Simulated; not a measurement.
A structure of Zr-slab on GaN-ML (a run towards one local minimum of the spacing) (facing Zr atop N, held by symmetry; GaN-ML a predicted or substrate-bound sheet, here free; layers strained to one cell) off equilibrium:

```yaml
crystal:
  lattice:
    - [3.20705, 0.00000, 0.00000]
    - [-1.60352, 2.77738, 0.00000]
    - [0.00000, 0.00000, 28.78000]
  atoms:
    - { symbol: Ga, position: [0.33333, 0.66667, 0.31272] }
    - { symbol: N, position: [0.66666, 0.33333, 0.31272] }
    - { symbol: Zr, position: [0.66666, 0.33333, 0.42043] }
    - { symbol: Zr, position: [0.00000, 0.00000, 0.50938] }
    - { symbol: Zr, position: [0.66666, 0.33333, 0.59833] }
    - { symbol: Zr, position: [0.00000, 0.00000, 0.68728] }
```

Level of theory: PBE+D3(BJ) (plane waves to 420 eV, PAW). Scalar-relativistic, without spin–orbit coupling. Its k-point mesh 15×15×1, Fermi–Dirac width 0.05 eV. A dipole correction is on.

**Question.** What forces act on the atoms (eV/Å, in the order given)?

**Answer.** 
| atom | Fx | Fy | Fz |
|---|---|---|---|
| Ga1 | 0.000 | 0.000 | 0.813 |
| N2 | 0.000 | 0.000 | -0.081 |
| Zr3 | 0.000 | 0.000 | -0.532 |
| Zr4 | 0.000 | 0.000 | -0.319 |
| Zr5 | 0.000 | 0.000 | 0.550 |
| Zr6 | 0.000 | 0.000 | -0.431 |
